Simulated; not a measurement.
Structure of amorphous carbon (C₁₉₂) (periodic cell):

```yaml
crystal:
  lattice:
    - [11.88496, -0.20007, -0.11372]
    - [-0.20007, 11.89713, -0.16552]
    - [-0.11372, -0.16552, 11.86017]
  atoms:
    - { symbol: C, position: [0.53808, 0.44838, 0.73755] }
    - { symbol: C, position: [0.34970, 0.03214, 0.79427] }
    - { symbol: C, position: [0.99914, 0.77458, 0.32900] }
    - { symbol: C, position: [0.83507, 0.49160, 0.65642] }
    - { symbol: C, position: [0.94716, 0.34941, 0.56960] }
    - { symbol: C, position: [0.09001, 0.85429, 0.35979] }
    - { symbol: C, position: [0.44582, 0.34937, 0.71777] }
    - { symbol: C, position: [0.61082, 0.68110, 0.02200] }
    - { symbol: C, position: [0.40951, 0.06997, 0.89320] }
    - { symbol: C, position: [0.17571, 0.07565, 0.33460] }
    - { symbol: C, position: [0.57711, 0.83670, 0.14806] }
    - { symbol: C, position: [0.25555, 0.87190, 0.21159] }
    - { symbol: C, position: [0.57200, 0.94421, 0.89090] }
    - { symbol: C, position: [0.76169, 0.82977, 0.55681] }
    - { symbol: C, position: [0.40757, 0.57594, 0.23331] }
    - { symbol: C, position: [0.19137, 0.28148, 0.29778] }
    - { symbol: C, position: [0.51347, 0.61940, 0.06895] }
    - { symbol: C, position: [0.18661, 0.63721, 0.18682] }
    - { symbol: C, position: [0.44444, 0.16663, 0.99156] }
    - { symbol: C, position: [0.45171, 0.09257, 0.49583] }
    - { symbol: C, position: [0.14158, 0.02326, 0.45021] }
    - { symbol: C, position: [0.68066, 0.89753, 0.62418] }
    - { symbol: C, position: [0.34723, 0.33834, 0.52959] }
    - { symbol: C, position: [0.86373, 0.53440, 0.27337] }
    - { symbol: C, position: [0.25798, 0.37475, 0.34147] }
    - { symbol: C, position: [0.94257, 0.96266, 0.15759] }
    - { symbol: C, position: [0.60370, 0.94254, 0.19673] }
    - { symbol: C, position: [0.54788, 0.31701, 0.55283] }
    - { symbol: C, position: [0.38133, 0.47364, 0.13523] }
    - { symbol: C, position: [0.33836, 0.06855, 0.44591] }
    - { symbol: C, position: [0.89722, 0.83673, 0.30238] }
    - { symbol: C, position: [0.53866, 0.13297, 0.42428] }
    - { symbol: C, position: [0.16873, 0.09271, 0.84496] }
    - { symbol: C, position: [0.46003, 0.75349, 0.50052] }
    - { symbol: C, position: [0.95670, 0.79448, 0.99647] }
    - { symbol: C, position: [0.77337, 0.57950, 0.33962] }
    - { symbol: C, position: [0.21776, 0.47969, 0.00186] }
    - { symbol: C, position: [0.97015, 0.90073, 0.96100] }
    - { symbol: C, position: [0.91065, 0.61108, 0.97945] }
    - { symbol: C, position: [0.60971, 0.32085, 0.02345] }
    - { symbol: C, position: [0.99993, 0.96383, 0.85549] }
    - { symbol: C, position: [0.55520, 0.22283, 0.95815] }
    - { symbol: C, position: [0.61001, 0.21306, 0.85738] }
    - { symbol: C, position: [0.79459, 0.32814, 0.87832] }
    - { symbol: C, position: [0.68811, 0.49442, 0.35780] }
    - { symbol: C, position: [0.86250, 0.80055, 0.62692] }
    - { symbol: C, position: [0.47052, 0.97066, 0.93464] }
    - { symbol: C, position: [0.01708, 0.65818, 0.62619] }
    - { symbol: C, position: [0.62047, 0.80400, 0.04290] }
    - { symbol: C, position: [0.32202, 0.97633, 0.22321] }
    - { symbol: C, position: [0.42583, 0.70853, 0.60806] }
    - { symbol: C, position: [0.47169, 0.62808, 0.67502] }
    - { symbol: C, position: [0.94179, 0.46017, 0.61561] }
    - { symbol: C, position: [0.81733, 0.87889, 0.45263] }
    - { symbol: C, position: [0.13362, 0.09618, 0.11342] }
    - { symbol: C, position: [0.70845, 0.95426, 0.72625] }
    - { symbol: C, position: [0.80647, 0.43967, 0.93111] }
    - { symbol: C, position: [0.74582, 0.40836, 0.67134] }
    - { symbol: C, position: [0.14176, 0.26473, 0.18831] }
    - { symbol: C, position: [0.52874, 0.10105, 0.30445] }
    - { symbol: C, position: [0.36698, 0.28196, 0.01243] }
    - { symbol: C, position: [0.65348, 0.41159, 0.26972] }
    - { symbol: C, position: [0.85322, 0.18436, 0.48666] }
    - { symbol: C, position: [0.54295, 0.53631, 0.64494] }
    - { symbol: C, position: [0.17359, 0.51205, 0.20553] }
    - { symbol: C, position: [0.95088, 0.15026, 0.43602] }
    - { symbol: C, position: [0.38029, 0.36980, 0.91463] }
    - { symbol: C, position: [0.37422, 0.61470, 0.34762] }
    - { symbol: C, position: [0.58629, 0.15120, 0.65774] }
    - { symbol: C, position: [0.00362, 0.68833, 0.97127] }
    - { symbol: C, position: [0.91464, 0.05925, 0.35080] }
    - { symbol: C, position: [0.22885, 0.18921, 0.88455] }
    - { symbol: C, position: [0.25613, 0.26713, 0.78433] }
    - { symbol: C, position: [0.22040, 0.59039, 0.51335] }
    - { symbol: C, position: [0.31586, 0.76003, 0.62758] }
    - { symbol: C, position: [0.98227, 0.56994, 0.26358] }
    - { symbol: C, position: [0.11225, 0.73524, 0.63536] }
    - { symbol: C, position: [0.20408, 0.91287, 0.70997] }
    - { symbol: C, position: [0.50222, 0.07656, 0.60961] }
    - { symbol: C, position: [0.90149, 0.88274, 0.70465] }
    - { symbol: C, position: [0.90215, 0.68949, 0.63077] }
    - { symbol: C, position: [0.74986, 0.30534, 0.61118] }
    - { symbol: C, position: [0.45437, 0.52226, 0.04044] }
    - { symbol: C, position: [0.63396, 0.47725, 0.45939] }
    - { symbol: C, position: [0.03405, 0.54074, 0.59790] }
    - { symbol: C, position: [0.56806, 0.90496, 0.59557] }
    - { symbol: C, position: [0.88407, 0.02508, 0.83821] }
    - { symbol: C, position: [0.48703, 0.79198, 0.32035] }
    - { symbol: C, position: [0.39514, 0.94383, 0.72339] }
    - { symbol: C, position: [0.82845, 0.16222, 0.16486] }
    - { symbol: C, position: [0.11112, 0.64734, 0.99731] }
    - { symbol: C, position: [0.50977, 0.76242, 0.21234] }
    - { symbol: C, position: [0.22580, 0.03832, 0.74656] }
    - { symbol: C, position: [0.84178, 0.12136, 0.90248] }
    - { symbol: C, position: [0.48873, 0.51757, 0.83165] }
    - { symbol: C, position: [0.30910, 0.86910, 0.67941] }
    - { symbol: C, position: [0.24835, 0.80813, 0.10263] }
    - { symbol: C, position: [0.82392, 0.96154, 0.75880] }
    - { symbol: C, position: [0.34084, 0.75742, 0.92478] }
    - { symbol: C, position: [0.60071, 0.42466, 0.97678] }
    - { symbol: C, position: [0.21786, 0.69785, 0.58881] }
    - { symbol: C, position: [0.88784, 0.85798, 0.17799] }
    - { symbol: C, position: [0.27770, 0.56913, 0.40516] }
    - { symbol: C, position: [0.14681, 0.38226, 0.54061] }
    - { symbol: C, position: [0.48010, 0.45768, 0.93735] }
    - { symbol: C, position: [0.92141, 0.94044, 0.39674] }
    - { symbol: C, position: [0.44605, 0.11025, 0.11046] }
    - { symbol: C, position: [0.37473, 0.31872, 0.79849] }
    - { symbol: C, position: [0.05292, 0.21566, 0.44999] }
    - { symbol: C, position: [0.84937, 0.27816, 0.55955] }
    - { symbol: C, position: [0.73932, 0.37509, 0.19359] }
    - { symbol: C, position: [0.68684, 0.01079, 0.14808] }
    - { symbol: C, position: [0.81954, 0.66671, 0.03323] }
    - { symbol: C, position: [0.02670, 0.46115, 0.92388] }
    - { symbol: C, position: [0.85175, 0.42236, 0.21730] }
    - { symbol: C, position: [0.65252, 0.39833, 0.75338] }
    - { symbol: C, position: [0.15878, 0.70409, 0.27891] }
    - { symbol: C, position: [0.55503, 0.38486, 0.46165] }
    - { symbol: C, position: [0.08681, 0.04371, 0.90587] }
    - { symbol: C, position: [0.70934, 0.62940, 0.58469] }
    - { symbol: C, position: [0.05067, 0.93791, 0.42841] }
    - { symbol: C, position: [0.06294, 0.36164, 0.86090] }
    - { symbol: C, position: [0.81162, 0.60667, 0.63909] }
    - { symbol: C, position: [0.25439, 0.47681, 0.11101] }
    - { symbol: C, position: [0.47475, 0.65441, 0.17567] }
    - { symbol: C, position: [0.70393, 0.29682, 0.09589] }
    - { symbol: C, position: [0.47907, 0.29103, 0.19944] }
    - { symbol: C, position: [0.35877, 0.36019, 0.41377] }
    - { symbol: C, position: [0.52618, 0.89307, 0.37842] }
    - { symbol: C, position: [0.91401, 0.49782, 0.94333] }
    - { symbol: C, position: [0.60071, 0.99883, 0.78009] }
    - { symbol: C, position: [0.44180, 0.31807, 0.59925] }
    - { symbol: C, position: [0.14501, 0.19876, 0.37260] }
    - { symbol: C, position: [0.75741, 0.68971, 0.39756] }
    - { symbol: C, position: [0.78754, 0.07804, 0.33481] }
    - { symbol: C, position: [0.18651, 0.36459, 0.83559] }
    - { symbol: C, position: [0.01237, 0.27343, 0.18142] }
    - { symbol: C, position: [0.53804, 0.37070, 0.27802] }
    - { symbol: C, position: [0.24002, 0.31782, 0.57418] }
    - { symbol: C, position: [0.43408, 0.71276, 0.39062] }
    - { symbol: C, position: [0.62623, 0.54100, 0.55955] }
    - { symbol: C, position: [0.10748, 0.84492, 0.69966] }
    - { symbol: C, position: [0.11352, 0.53085, 0.97378] }
    - { symbol: C, position: [0.64611, 0.16906, 0.47022] }
    - { symbol: C, position: [0.47056, 0.38335, 0.37799] }
    - { symbol: C, position: [0.43887, 0.61126, 0.79356] }
    - { symbol: C, position: [0.10267, 0.07049, 0.23255] }
    - { symbol: C, position: [0.00832, 0.89064, 0.75100] }
    - { symbol: C, position: [0.04674, 0.31464, 0.52087] }
    - { symbol: C, position: [0.22914, 0.48263, 0.32183] }
    - { symbol: C, position: [0.18714, 0.81808, 0.29741] }
    - { symbol: C, position: [0.70876, 0.00097, 0.02964] }
    - { symbol: C, position: [0.38657, 0.00506, 0.12384] }
    - { symbol: C, position: [0.13640, 0.50569, 0.54813] }
    - { symbol: C, position: [0.22943, 0.11123, 0.63814] }
    - { symbol: C, position: [0.96999, 0.38530, 0.19171] }
    - { symbol: C, position: [0.18870, 0.69852, 0.08794] }
    - { symbol: C, position: [0.98726, 0.27168, 0.84479] }
    - { symbol: C, position: [0.75819, 0.08048, 0.21776] }
    - { symbol: C, position: [0.76245, 0.20330, 0.07230] }
    - { symbol: C, position: [0.32278, 0.83603, 0.01375] }
    - { symbol: C, position: [0.50791, 0.96940, 0.68226] }
    - { symbol: C, position: [0.25331, 0.22533, 0.99758] }
    - { symbol: C, position: [0.49040, 0.16734, 0.20728] }
    - { symbol: C, position: [0.51591, 0.86106, 0.49346] }
    - { symbol: C, position: [0.03805, 0.67139, 0.30288] }
    - { symbol: C, position: [0.23250, 0.22483, 0.66090] }
    - { symbol: C, position: [0.55641, 0.98251, 0.30047] }
    - { symbol: C, position: [0.76170, 0.10644, 0.98652] }
    - { symbol: C, position: [0.80681, 0.79599, 0.37126] }
    - { symbol: C, position: [0.88019, 0.24047, 0.87813] }
    - { symbol: C, position: [0.87138, 0.77649, 0.08330] }
    - { symbol: C, position: [0.23373, 0.06020, 0.52020] }
    - { symbol: C, position: [0.19416, 0.19726, 0.09606] }
    - { symbol: C, position: [0.30117, 0.05187, 0.32870] }
    - { symbol: C, position: [0.04434, 0.48279, 0.21242] }
    - { symbol: C, position: [0.70964, 0.61700, 0.00533] }
    - { symbol: C, position: [0.97537, 0.98141, 0.04971] }
    - { symbol: C, position: [0.68136, 0.31333, 0.82767] }
    - { symbol: C, position: [0.70540, 0.49793, 0.97029] }
    - { symbol: C, position: [0.40572, 0.34168, 0.12705] }
    - { symbol: C, position: [0.65676, 0.90200, 0.97436] }
    - { symbol: C, position: [0.06597, 0.05442, 0.02309] }
    - { symbol: C, position: [0.39543, 0.93145, 0.02742] }
    - { symbol: C, position: [0.94110, 0.17641, 0.18952] }
    - { symbol: C, position: [0.26359, 0.42213, 0.90926] }
    - { symbol: C, position: [0.60388, 0.12619, 0.77189] }
    - { symbol: C, position: [0.63968, 0.23897, 0.58375] }
    - { symbol: C, position: [0.37851, 0.68778, 0.85915] }
    - { symbol: C, position: [0.75112, 0.13935, 0.42982] }
    - { symbol: C, position: [0.97778, 0.06325, 0.23911] }
    - { symbol: C, position: [0.71661, 0.71606, 0.50685] }
```

These are PBE-D3(BJ), scalar-relativistic without spin-orbit coupling (plane waves to 420 eV, PAW) values and carry that method's errors. Neutral PBE cell, which sets geometry, pressure and energy: sampling: a 2×2×2 Γ-centred mesh; Fermi-Dirac width 0.05 eV; no spin polarisation.

The cell was made by melting and quenching with the CHGNet potential and then relaxed with DFT. The hot cell was widened where its pressure passed 15 GPa and brought back towards the set density. It is the lowest in DFT energy of 4 quenches. It is a model cell: composition and starting density were chosen by hand, and all elements were melted together. The geometry includes D3(BJ) dispersion. Its density started from a set value of 3.10 and ended at 2.28 g/cm³. The quench (nominally 770 K/ps over its main leg) was far faster than any real one, so the model tends to hold more defects than a real film. One small periodic cell is one sample of the glass; other quenches scatter about these values. Volume and shape were free in the relaxation.

**Question.** Give the pressure, the energy against reference phases and the spacing of the highest filled and lowest empty levels.

**Answer.** 
```yaml
Pressure on a 2×2×2 Γ-centred mesh: -0.02 GPa
Largest force and stress component on that mesh (the relaxation ran on one k-point at (1/4, 1/4, 1/4)): 0.11 eV/Å and 0.0 GPa
Energy relative to graphite (lowest mix at this level among the phases computed, not always the ambient ones): 0.637 eV/atom
Gap on a 2×2×2 Γ-centred mesh (PBE): within the smearing (under twice its width)
```

The levels at the Fermi energy are partly filled. A closed spacing in one fast-quenched cell at PBE doesn't show the material to be a metal.

Cut-offs for bonds: C-C 1.78 Å.

A PBE run started with 1 μB on atoms that lack a bond or may hold spare charge kept moments (about 1.7 μB per cell in total). It used one k-point and a smearing of 0.01 eV, so its energy can't be compared with that of the unpolarised run on the 2×2×2 mesh, and which state is lower stays open.
